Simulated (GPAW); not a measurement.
## One base run on Fe7Co (Im-3m, 8 atoms in the cell) and variants with one or two settings moved

```
Fe7Co
1.0
   -2.84309     2.84309     2.84309
    2.84309    -2.84309     2.84309
    2.84309     2.84309    -2.84309
Fe Co
7 1
Direct
  0.00000   0.50000   0.50000
  0.50000   0.00000   0.50000
  0.50000   0.50000   0.00000
  0.00000   0.00000   0.50000
  0.00000   0.50000   0.00000
  0.50000   0.50000   0.50000
  0.50000   0.00000   0.00000
  0.00000   0.00000   0.00000
```
Moments meant for the start (each program seeds them in its own way; μB, in the order of the atoms Fe Fe Fe Fe Fe Fe Fe Co): 4.0 4.0 4.0 4.0 4.0 4.0 4.0 3.0.

Base run A: PBEsol, GPAW PAW datasets PBEsol (made by gpaw-setup) run with GPAW, self-consistent single point.

Its settings: spinpol = true; mode = pw; ecut = 850 eV; xc = PBEsol; kpts = 6 6 6; mesh shift (steps) = 0 0 0; occupations.name = fermi-dirac; occupations.width = 0.1 eV; nbands = -16; convergence.density = 1e-05 e/electron; convergence.energy = 1e-05 eV/electron; symmetry.symmorphic = false; symmetry.tolerance = 0.0005; maxiter = 100.

The starting cell comes from a database of computed structures (which also holds hypothetical and non-ambient phases and stackings), without a prior relaxation at this level. The magnetic order is the one reached from the typed start; others were not searched systematically. In the base run, with a pressure of about -8 GPa the cell is away from its equilibrium volume at this level.

ΔF is the free energy per atom less that of run A. A dash stands where there is no value to compare (another energy zero or no entropy term, no result, no spin, no clean gap, or a mesh too coarse for one). Absolute energies have different zeros for different potentials, functionals, Hubbard and dispersion terms and are not compared across them.

Runs:
- B: occupations.width: 0.1 eV → 0.01 eV
- C: xc: PBEsol → LDA; potentials: GPAW PAW datasets LDA (gpaw-data 1.0.1) [LDA (Perdew-Wang 92)]
- D: dispersion: default → d4 [PBEsol-D4]
- E: lattice scaled by 0.985
- F: mixer.beta: default → 0.05; mixer.weight: default → 200
- G: mixer.beta: default → 0.2

| run | ΔF (meV/atom) | pressure (GPa) | size of the net moment (μB/atom) |
|---|---|---|---|
| A | 0.00 | -7.96 | 2.24 |
| B | 13.3 | -6.59 | 2.31 |
| C | – | -17.78 | 2.20 |
| D | – | -10.60 | 2.24 |
| E | -10.9 | 0.52 | 2.15 |
| F | 0.00 | -7.95 | 2.24 |
| G | 0.00 | -7.94 | 2.24 |

Run B against A: The free energy goes up by 13.3 meV/atom, the pressure goes from -7.96 to -6.59 GPa and the size of the net moment goes from 2.24 to 2.31 μB/atom. The 6 6 6 mesh is coarse for a metal at a width of 0.01 eV and was not converged, so the shifts in pressure and moment may be largely sampling error and not an effect of the smearing alone.

Run C against A: The pressure goes from -7.96 to -17.78 GPa and the size of the net moment goes from 2.24 to 2.20 μB/atom.

Run E against A: The free energy falls by 10.9 meV/atom, the pressure goes from -7.96 to 0.52 GPa and the size of the net moment goes from 2.24 to 2.15 μB/atom.
